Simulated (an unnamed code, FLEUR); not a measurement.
An unnamed-code input for a self-consistent single point of a sheet of TiTe2 (3 atoms in the cell) (DFT, PBE, plane waves, default PAW files):

Unnamed-code input:
```yaml
crystal:
  lattice:
    - [3.87701700, 0.00000000, 0.00000000]
    - [-1.93850900, 3.35759500, 0.00000000]
    - [0.00000000, 0.00000000, 17.17063000]
  atoms:
    - { symbol: Ti, position: [0.00246000, -0.00206700, 0.50294800] }
    - { symbol: Te, position: [0.31775700, 0.67139100, 0.59224400] }
    - { symbol: Te, position: [0.67978300, 0.33067700, 0.40480800] }
basis:
  ecutwfc: 420.0
kpoints:
  mp_grid: { grid: [5, 5, 1] }
hamiltonian:
  xc: pbe
  pseudopotentials: { kind: paw }
scf:
  occupations: { method: gaussian, width: 0.1 }
output:
  forces: true
  eigenvalues: true
  stress: true
```

**Question.** Translate this input to FLEUR.

**Answer.** One input that does it (others would too):

Input of the input generator:

```
TiTe2 sheet
&input film=f /
7.3265000782 0.0000005263 0.0000000000
-3.6632504949 6.3449349254 0.0000000000
0.0000000000 0.0000000000 32.4477880873
1.0
1.0 1.0 1.0

3
22 0.0024600000 -0.0020670000 0.5029480000
52 0.3177570000 0.6713910000 0.5922440000
52 0.6797830000 0.3306770000 0.4048080000

&comp jspins=1 /
&kpt div1=5 div2=5 div3=1 /
&end /
```

```xml
<?xml version="1.0" encoding="UTF-8" standalone="no"?>
<fleurInput fleurInputVersion="0.39">
   <comment>
      TiTe2 sheet                                                                                         
   </comment>
   <calculationSetup>
      <cutoffs Kmax="4.2" Gmax="16.8" GmaxXC="16.8" numbands="0"/>
      <scfLoop itmax="60" minDistance="0.00001" maxIterBroyd="40" imix="Anderson" alpha="0.05" precondParam="0.0" spinf="2.0"/>
      <coreElectrons ctail="T" frcor="F" kcrel="0" coretail_lmax="0"/>
      <xcFunctional name="pbe" relativisticCorrections="F"/>
      <magnetism jspins="1"/>
      <soc l_soc="F" theta="0.0" phi="0.0" spav="F"/>
      <expertModes spex="0" secvar="F"/>
      <geometryOptimization l_f="T" forcealpha="1.0" forcemix="BFGS" epsdisp="0.00001" epsforce="0.00001"/>
      <ldaU l_linMix="F" mixParam="0.05" spinf="1.0"/>
   </calculationSetup>
   <cell>
      <bzIntegration valenceElectrons="44.0" mode="gauss" fermiSmearingEnergy="0.00367493">
         <kPointListSelection listName="default-1"/>
         <!-- k-points included here -->
         <xi:include xmlns:xi="http://www.w3.org/2001/XInclude" href="kpts.xml"> </xi:include>
      </bzIntegration>
      <!-- symmetry operations included here -->
      <xi:include xmlns:xi="http://www.w3.org/2001/XInclude" href="sym.xml"> </xi:include>
      <bulkLattice scale="1.0">
         <bravaisMatrix>
            <row-1>    7.3265000781999996     0.0000005263000000     0.0000000000000000</row-1>
            <row-2>   -3.6632504949000002     6.3449349253999996     0.0000000000000000</row-2>
            <row-3>    0.0000000000000000     0.0000000000000000    32.4477880872999975</row-3>
         </bravaisMatrix>
      </bulkLattice>
   </cell>
   <atomSpecies>
      <species name="Titanium (Ti)" element="Ti" atomicNumber="22">
         <mtSphere radius="2.42" gridPoints="837" logIncrement="0.014"/>
         <atomicCutoffs lmax="10" lnonsphr="8"/>
         <electronConfig flipSpins="F">
            <coreConfig>(1s1/2) (2s1/2) (2p1/2) (2p3/2)</coreConfig>
            <valenceConfig>(3s1/2) (3p1/2) (3p3/2) (4s1/2) (3d3/2) (3d5/2)</valenceConfig>
            <stateOccupation state="(3d3/2)" spinUp="0.4" spinDown="0.4"/>
            <stateOccupation state="(3d5/2)" spinUp="0.6" spinDown="0.6"/>
         </electronConfig>
         <energyParameters s="4" p="4" d="3" f="4"/>
         <lo type="SCLO" l="0" n="3" eDeriv="0"/>
         <lo type="SCLO" l="1" n="3" eDeriv="0"/>
      </species>
      <species name="Tellurium (Te)" element="Te" atomicNumber="52">
         <mtSphere radius="2.42" gridPoints="837" logIncrement="0.015"/>
         <atomicCutoffs lmax="10" lnonsphr="8"/>
         <electronConfig flipSpins="F">
            <coreConfig>(1s1/2) (2s1/2) (2p1/2) (2p3/2) (3s1/2) (3p1/2) (3p3/2) (4s1/2) (3d3/2) (3d5/2) (4p1/2) (4p3/2)</coreConfig>
            <valenceConfig>(5s1/2) (4d3/2) (4d5/2) (5p1/2) (5p3/2)</valenceConfig>
            <stateOccupation state="(5p1/2)" spinUp="0.6666666666667" spinDown="0.6666666666667"/>
            <stateOccupation state="(5p3/2)" spinUp="1.3333333333333" spinDown="1.3333333333333"/>
         </electronConfig>
         <energyParameters s="5" p="5" d="5" f="4"/>
         <lo type="SCLO" l="2" n="4" eDeriv="0"/>
      </species>
   </atomSpecies>
   <atomGroups>
      <atomGroup species="Titanium (Ti)">
         <relPos label="                   1">.0024600000 -.0020670000 -.4970520000</relPos>
         <force calculate="T" relaxXYZ="TTT"/>
      </atomGroup>
      <atomGroup species="Tellurium (Te)">
         <relPos label="                   2">.3177570000 -.3286090000 -.4077560000</relPos>
         <force calculate="T" relaxXYZ="TTT"/>
      </atomGroup>
      <atomGroup species="Tellurium (Te)">
         <relPos label="                   3">-.3202170000 .3306770000 .4048080000</relPos>
         <force calculate="T" relaxXYZ="TTT"/>
      </atomGroup>
   </atomGroups>
   <output dos="F" band="F" slice="F">
      <checks vchk="F" cdinf="F"/>
      <bandDOS minEnergy="-.5*Htr" maxEnergy="0.5*Htr" sigma="0.015" storeEVData="T"/>
      <vacuumDOS vacdos="F" integ="F" star="F" nstars="0" locx1="0.0" locy1="0.0" locx2="0.0" locy2="0.0" nstm="0" tworkf="0.0"/>
      <unfoldingBand unfoldBand="F" supercellX="1" supercellY="1" supercellZ="1"/>
      <plotting iplot="0" polar="F">
         <plot TwoD="T" vec1="  1.0  0.0  0.0" vec2="  0.0  1.0  0.0" vec3="  0.0  0.0  1.0" zero="  0.0  0.0  0.0" file="plot"/>
      </plotting>
      <chargeDensitySlicing numkpt="0" minEigenval="0.0" maxEigenval="0.0" nnne="0" pallst="F"/>
      <specialOutput eonly="F"/>
      <magneticCircularDichroism mcd="F" energyLo="-10.0" energyUp="0.0"/>
   </output>
  <!-- We include the file relax.xml here to enable relaxations (see documentation) -->
  <xi:include xmlns:xi="http://www.w3.org/2001/XInclude" href="relax.xml"> <xi:fallback/> </xi:include>
</fleurInput>
```

Basis settings and potentials, where a program has them, do not carry over. This input uses DFT, PBE, all-electron FLAPW (FLEUR), scalar-relativistic valence.

The starting cell was generated: these elements placed on a structure prototype, without a prior relaxation; it need not be a known phase or ordering of this composition. Its lattice was rescaled in the plane by a random factor within 2.5 % of one. For this run, on top of that: atoms moved at random.
